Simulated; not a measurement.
## SiC, response to strain

Take SiC in the zinc blende structure (space group F-43m, No. 216) as the base.

```
SiC
1.0
    0.00000     2.17817     2.17817
    2.17817     0.00000     2.17817
    2.17817     2.17817     0.00000
Si C
1 1
Direct
  0.00000   0.00000   0.00000
  0.25000   0.25000   0.25000
```

Cartesian axes are those of the cell as printed.

Strains are applied to the cell and any free atomic positions relax.

Method: Kohn–Sham DFT with the r2SCAN functional, run with PAW and 500 eV plane waves, spin-orbit coupling left out.

Candidates:
(a) uniaxial strain ε_zz = +0.50 %
(b) uniaxial strain ε_zz = +2.50 %
(c) uniaxial strain ε_zz = +1.50 %
(d) uniaxial strain ε_zz = +3.00 %
(e) uniaxial strain ε_zz = +1.00 %

Notes on the quantities. energy relative to the base: free energy F.

Problem. Order them by energy relative to the base, lowest first.

Solution. (a) uniaxial strain ε_zz = +0.50 % (+0.3 meV/atom), (e) uniaxial strain ε_zz = +1.00 % (+1.3 meV/atom), (c) uniaxial strain ε_zz = +1.50 % (+3.0 meV/atom), (b) uniaxial strain ε_zz = +2.50 % (+8.3 meV/atom), (d) uniaxial strain ε_zz = +3.00 % (+12 meV/atom)

Stability against distortions was not tested.
